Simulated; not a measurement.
Base system: PbTiO₃ (space group P4mm, No. 99; a = 3.8382 Å, c = 4.7854 Å, relaxed with PBE, which strongly overestimates the tetragonality c/a of this compound).

Calculations: PBE, PAW, 420 eV (scalar-relativistic without spin-orbit coupling), earlier PAW set.

For the base:

* **Band gap**: 1.98 eV
* **Hole mass**: 0.43, 0.61, 0.99 mₑ (at X)

One thing is altered: every lattice vector is stretched by 5.26 %, atoms relaxed at fixed cell.

Task: Estimate the effect on the largest internal atomic displacement, band gap and hole mass.

Result: The largest internal atomic displacement comes out as 0.224 Å; the band gap grows by 0.16 eV (1.98 eV → 2.14 eV); the hole mass (principal values) becomes 0.75, 0.81, 1.2 mₑ (at X) (base: 0.43, 0.61, 0.99 mₑ (at X)).

With Pb present, leaving out spin-orbit coupling can change the band edges. Only the stretched cell carries an imposed strain; the base is relaxed. Effective masses come from finite differences of ±0.01 Å⁻¹. Stability against distortions was not tested. All final runs are without spin polarisation.
